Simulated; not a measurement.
A self-consistent single point of a (001) slab of MgS (cut from a parent of space group no. 225; 8 atoms in the cell) with the program.

Method of the run: LDA (PW92), default PAW files made with PBE (plane waves).

The change in words: vacuum of 6 angstrom (first run: 14 Å); efield.axis: default → 3; efield.dipole_correction: default → true. Reference geometry:
```
CELL_PARAMETERS angstrom
      3.68799     0.00000     0.00000
     -3.68799     3.68799     0.00000
      0.00000     0.00000    21.82341
ATOMIC_POSITIONS crystal
  Mg 0.00000 0.00000 0.44025
  Mg 0.00000 0.50000 0.32076
  Mg 0.00000 0.00000 0.67924
  Mg 0.00000 0.50000 0.55975
  S  0.00000 0.50000 0.44025
  S  0.00000 0.00000 0.32076
  S  0.00000 0.50000 0.67924
  S  0.00000 0.00000 0.55975
```

Reference input (self-consistent single point, DFT, LDA (PW92), plane waves, default PAW files made with PBE): basis.ecutwfc = 30.9 Ry; kpoints.mp_grid.grid = 9 9 1; hamiltonian.xc = lda; hamiltonian.pseudopotentials = {kind: paw} (the program's default PAW files); scf.occupations.method = fermi_dirac; scf.occupations.width = 0.0037 Ry. This run's input differs from it in these lines:

Input:
```diff
@@ -4,12 +4,12 @@
     - [-3.687986, 3.687986, 0.000000]
-    - [0.000000, 0.000000, 21.823414]
+    - [0.000000, 0.000000, 13.823432]
   atoms:
-    - { symbol: Mg, position: [0.000000, 0.000000, 0.440252] }
-    - { symbol: Mg, position: [0.000000, 0.500000, 0.320756] }
-    - { symbol: Mg, position: [0.000000, 0.000000, 0.679244] }
-    - { symbol: Mg, position: [0.000000, 0.500000, 0.559748] }
-    - { symbol: S, position: [0.000000, 0.500000, 0.440252] }
-    - { symbol: S, position: [0.000000, 0.000000, 0.320756] }
-    - { symbol: S, position: [0.000000, 0.500000, 0.679244] }
-    - { symbol: S, position: [0.000000, 0.000000, 0.559748] }
+    - { symbol: Mg, position: [0.000000, 0.000000, 0.405674] }
+    - { symbol: Mg, position: [0.000000, 0.500000, 0.217023] }
+    - { symbol: Mg, position: [0.000000, 0.000000, 0.782977] }
+    - { symbol: Mg, position: [0.000000, 0.500000, 0.594326] }
+    - { symbol: S, position: [0.000000, 0.500000, 0.405674] }
+    - { symbol: S, position: [0.000000, 0.000000, 0.217023] }
+    - { symbol: S, position: [0.000000, 0.500000, 0.782977] }
+    - { symbol: S, position: [0.000000, 0.000000, 0.594326] }
 basis:
@@ -21,2 +21,5 @@
   pseudopotentials: { kind: paw }
+efield:
+  axis: 3
+  dipole_correction: true
 scf:
@@ -26,3 +29,2 @@
   eigenvalues: true
-  stress: true
```

Output (repeated stretches shortened):

```
SCF iter   1: F=—  HF=-11095.530564 eV  |F-HF|=—  |Δ(HF+E_count)|=         —  Δρ=5.78e-3  dr2=4.32e-2  ethr=1.77e-3  p=0.000 e·Å  D=6.69e-14 V/Å  ΔV_dip=-0.00 eV  dr2_dipole=3.10e-9  V_vac-E_F(+/−)=3.14/3.32 eV  ⟨swp⟩=9.5  Hψ=2748  notcnv=0  defer=4
all-band conjugate gradients solve this SCF's bands
efield: sawtooth ramp at fractional position 0.9500 (placed from the atoms, in the widest stretch of the axis that holds none …
   [... lines left out ...]
WARN: efield: at this solve's end the planar-averaged density reaches 3.78e-2 e/Å³ inside the ramp window [0.8777, 0.1223] (bound 1e-5 e/Å³) …
SCF 1 converged in 8 iterations: F = -11095.506110 eV  dr2 = 5.90e-9
Free energy (F): -11095.506110 eV
Internal energy: -11095.506110 eV  (E = F + TS)
E sigma→0 (E₀):  -11095.506110 eV
Fermi energy:    4.603103 eV
Dipole field:    D = 0.000006 V/Å  (p = 0.000006 e·Å, saw-weighted, corrected)
Work function:   Φ+ = withheld (plateau slope 3.1e0 eV/Å)   Φ− = withheld (plateau slope 2.2e0 eV/Å)
Levels:          The Fermi level and band energies are counted from a zero that moves with the ramp; work functions are not
Vacuum region:   at the solve's end the planar-averaged density reaches 3.78e-2 e/Å³ inside the ramp window [0.8777, 0.1223] (bound 1e-5 e/Å³)
--- Forces (eV/Å), atoms counted from 1 ---
  atom   1  Mg     0.00000000     0.00000000    -0.06568917
  atom   2  Mg     0.00000000     0.00000000     0.72189552
  atom   3  Mg    -0.00000000     0.00000000    -0.72189438
  atom   4  Mg    -0.00000000     0.00000000     0.06569773
  atom   5  S     -0.00000000     0.00000000    -0.03633970
  atom   6  S      0.00000000    -0.00000000    -0.32751320
  atom   7  S     -0.00000000     0.00000000     0.32750862
  atom   8  S      0.00000000    -0.00000000     0.03632718
```

The run converged in 8 iterations. Against the reference run the free energy falls by 1.3 meV/atom, the largest force goes from 0.736 to 0.722 eV/Å and the gap on the mesh goes from 2.592 to 2.488 eV.

The starting cell has typed, rounded lattice constants, without a prior relaxation at this level. The slab is cut from that crystal, and its faces are unrelaxed. Its lattice was rescaled by up to half a per cent. Spin polarisation is off, though cut faces can carry moments; a gap of a slab can lie between surface states.
